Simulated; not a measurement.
The parent structure is GeS in the GeS type structure (space group Pnma, No. 62; a = 10.6609 Å, b = 3.6812 Å, c = 4.3557 Å; layered, stacked along the Cartesian x axis). Axes: x, y, z lie along a, b, c of the conventional cell.

All numbers come from PBE-D3(BJ), no spin-orbit coupling.

Before the change:

```
Item               Result
---------------  --------
Volume per atom  21.37 Å³
Pressure         0.0 kbar
```

One thing is altered: compressive biaxial strain of 0.50 % in the plane normal to [001], as in epitaxy on a mismatched substrate; the out-of-plane cell vector and the atoms relax.

Question: How does this affect the volume per atom?

Answer: The volume per atom falls by 0.053 Å³, from 21.37 Å³ to 21.31 Å³.

Question: What happens to the pressure?

Answer: The pressure (mean of the normal stresses, compression positive) goes from zero to 2.4 kbar.

Stability against distortions was not tested. The D3 term's C6 switches between coordination references near this geometry, which can add small steps to energies.
